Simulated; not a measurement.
Base system: AlAs in the zinc blende structure (space group F-43m, No. 216; a = 5.728 Å).

The other end (x = 1) is AlGa in the zinc blende structure (space group F-43m, No. 216; a hypothetical phase, not in the database extracts checked): 25.93 Å³/atom, gap zero; this end may not be an ambient phase.

The values are results of PBE/PAW, no spin-orbit coupling, earlier PAW set, not measurements.

Modification: Ga replaces 33.3 % of the As, ordered in a cell of 6 atoms (starting symmetry P3m1) and fully relaxed.

Starting cell:

```
Al3GaAs2
1.0
   -2.89664     0.00000    -2.89664
    2.89664    -2.89664     0.00000
   -5.79327    -5.79327     5.79327
As Ga Al
2 1 3
Direct
  0.00000   0.00000   0.75000
  0.33333   0.66667   0.41667
  0.66667   0.33333   0.08333
  0.00000   0.00000   0.00000
  0.33333   0.66667   0.66667
  0.66667   0.33333   0.33333
```

**Question.** Estimate the effect on the mean first-shell distances.

**Answer.** The mean first-shell distances amounts to As–Al 2.456 Å (end compound 2.480 Å), Ga–Al 2.672 Å (end compound 2.563 Å).

**Question.** How does this affect the deviation of the volume from the linear?

**Answer.** The deviation of the volume from the linear (Vegard-type) interpolation amounts to -0.2 %.

These are small ordered cells, not random alloys; other orderings at the same x differ. Whether these cells are dynamically stable was not tested. The final runs are not spin-polarised.
